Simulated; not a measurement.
Reference: Ca3PN (Pm-3m), PBEsol, rigid bands (plane waves, PAW, scalar-relativistic); axes and stresses refer to this cell.

```
CELL_PARAMETERS angstrom
      4.66269     0.00000     0.00000
      0.00000     4.66269     0.00000
      0.00000     0.00000     4.66269
ATOMIC_POSITIONS crystal
  Ca 0.50000 0.00000 0.50000
  Ca 0.00000 0.50000 0.50000
  Ca 0.50000 0.50000 0.00000
  P  0.00000 0.00000 0.00000
  N  0.50000 0.50000 0.50000
```

The Seebeck coefficient, p-type 1e19 cm⁻³ is 253 μV/K and the band gap comes out as 0.70 eV. The electron conductivity mass is 0.37 mₑ.

Change: functional r2SCAN on the same cell. What happens to Seebeck coefficient, p-type 1e19 cm⁻³, band gap, electron conductivity mass?

Seebeck coefficient, p-type 1e19 cm⁻³ increases to 272 μV/K; band gap rises to 1.10 eV; electron conductivity mass increases to 0.39 mₑ.

Masses are for dilute carriers at 300 K, harmonic means over directions unless an axis is named. Seebeck coefficients are for the stated density at 300 K, with one relaxation time for all states and whether or not that doping can be reached. Spin-orbit coupling is left out unless a row names it. 

Formula and space group known from diffraction (Crystallography Open Database), not checked to be the room-temperature form: Ca3PN (Pm-3m).
